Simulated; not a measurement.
A calculation on LaBr₃ (P6₃/m, No. 176) returned lattice constant a 8.071 Å, lattice parameter c 4.505 Å.

Which level of theory produced these numbers?
A. PBEsol
B. PBEsol+SOC
C. r²SCAN-D4
D. HSE06

D, HSE06

The others give: PBEsol+SOC 7.925 Å, 4.451 Å; PBEsol 7.923 Å, 4.452 Å; r²SCAN-D4 7.998 Å, 4.521 Å.

Unless a cell is named, each level is at its own relaxed cell (HSE06 31.77, PBEsol 30.25, PBEsol+SOC 30.26, r²SCAN-D4 31.30 Å³/atom).

The program's density-functional and Hartree–Fock values are scalar-relativistic unless marked +SOC, with PAW data made under PBE.
